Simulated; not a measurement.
Seebeck coefficient (μV/K, mean over directions) of p-type Rb2TiCl6 (Fm-3m) against carrier density, PBEsol, rigid bands. Computed gap 2.12 eV; densities at which minority carriers matter at this gap, or further valleys turn the trend, are left out. Conductivity mass 2.1 mₑ (harmonic mean over directions), N_v = 5.6e20 cm⁻³ at 300 K.

```
hole density  300 K  500 K
------------  -----  -----
1e16 cm⁻³      1136   1181
1e17 cm⁻³         …    982
1e18 cm⁻³       740    784
3e18 cm⁻³       645    689
1e19 cm⁻³       541    585
3e19 cm⁻³         …      …
1e20 cm⁻³       343    387
3e20 cm⁻³       249    293
1e21 cm⁻³       149    190
```

Problem. Complete the blanks.

Solution. 
- 1e17 cm⁻³, 300 K: 938
- 3e19 cm⁻³, 300 K: 447
- 3e19 cm⁻³, 500 K: 491

Rigid bands with a gap fixed in temperature, one relaxation time for all states, no polarons or phonon drag, and whether or not such doping can be reached. Spin-orbit coupling is left out; where it splits the top of the valence band, N_v and the p-type Seebeck coefficient come out somewhat high without it.

Formula and space group known from diffraction (Crystallography Open Database), not checked to be the room-temperature form: Rb2TiCl6 (Fm-3m).
